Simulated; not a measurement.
This concerns the formation energy of BN (P6₃/mmc) from the elements. Reaction: B (R-3m) + 1/2 N2 (gas) → BN (P6₃/mmc). Negative: the products are lower in energy. The value is per atom of the solid.

BN (P6₃/mmc), 4 atoms in the cell, k-point mesh 18×18×6 on the run's own vectors.
BN is modelled in the hexagonal space group P6₃/mmc (No. 194), Pearson symbol hP4. Cell: a = b = 2.5057 Å, c = 6.6164 Å, α = β = 90.00°, γ = 120.00°. B on 2c sees 3 N at 1.447 Å (trigonal planar). N on 2d sees 3 B at 1.447 Å (trigonal planar). (Neighbours: up to the widest gap in distance over summed covalent radii, below 1.35, at either atom.)

B (R-3m), 12 atoms in the cell, k-point mesh 8×8×8 on the run's own vectors. Conventional cell: a = b = 4.8607 Å, c = 12.4614 Å, α = β = 90.00°, γ = 120.00°.

An isolated N2 molecule (singlet) in a box of 11 × 11 × 13 Å.

All numbers come from an electronic-structure code, plane waves with PAW, its PAW set soft_1, cutoff 420 eV, 500 eV for r2SCAN. The structures are at rest with PBE+D3(BJ); other levels are single points on them. HSE06 runs on coarser k-point meshes, mended by the PBE difference between the two meshes. Neutral cells; Fermi-Dirac smearing of at most 0.05 eV in the solids, energies taken to zero width. The lattices are those relaxed with PBE+D3(BJ), so at other levels the solids can be strained, which adds to the spread. A dispersion term (D3(BJ), or D4 for r2SCAN) was computed beside these levels and is taken off wherever the name lacks it. Space groups of crystals are read within 0.01 Å. Nuclei at rest; no vibrational terms. No structure search was made; lower ones may exist.

Question: What value does PBE give?

Answer: -1.24 eV/atom, for B (R-3m) + 1/2 N2 (gas) → BN (P6₃/mmc).

Question: What do the other levels give, and how wide is the spread?

Answer: 
```
Level       value (eV/atom)  less PBE
----------  ---------------  --------
PBE+D3(BJ)            -1.27     -0.03
r2SCAN+D4             -1.40     -0.16
HSE06                 -1.33     -0.09
```

The levels shown span 0.16 eV/atom, from r2SCAN+D4 (-1.40) to PBE (-1.24).
